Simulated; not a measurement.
The starting structures come from a database of crystals and need not be the phases stable at ambient conditions.

 Where the default PAW files enter, the runs use the earlier of the program's two default sets.

By LDA and PBEsol, the system below comes out a metal.

Input:

```
Co
1.0
    4.55005     0.00000     0.00000
   -2.27502     3.94046     0.00000
    2.27502     1.31349     3.71510
Co
6
Cartesian
  2.27502   3.94046   2.78632
  0.00000   0.00000   0.00000
  3.41254   1.97023   1.39316
  0.00000   3.94046   1.39316
  4.55005   2.62697   3.25071
  1.13751   1.97023   1.39316
```

Space group of this cell: Fd-3m. It is a hypothetical form of cobalt, with the atoms placed as in a cubic Laves phase (MgCu₂ type); real cobalt is hcp at ambient conditions. The cell is taken as given; by PBEsol its mean pressure is -2.4 GPa.

Signs of the converged moments (0: under 0.4 μB), in the order of the atoms: + + + + + +.

G/A is the ballistic conductance of the perfect crystal per area, from 24 × 24 wavevectors across the current and averaged over 0.1 eV about the Fermi level. The current runs along the normal of the first two printed vectors, the (111) plane. All runs by the program, plane waves and PAW, without spin-orbit coupling; the base is PBEsol.

| run | mean pressure (GPa) | G/A, both spins (10¹⁵ S/m²) |
|---|---|---|
| base | -2.4 | 1.03 |
| all lengths scaled by 0.98 | 11.9 | ___ |
| lda in place of pbesol | -10.6 | 1.03 |
| lengths across the current scaled by 0.98, ions clamped | 6.8 | ___ |
| lengths along the current scaled by 0.97, ions clamped | 4.5 | 1.01 |

Question: Some entries are withheld; supply them.

Answer: 
- all lengths scaled by 0.98, G/A, both spins (10¹⁵ S/m²): 1.07
- lengths across the current scaled by 0.98, ions clamped, G/A, both spins (10¹⁵ S/m²): 1.04
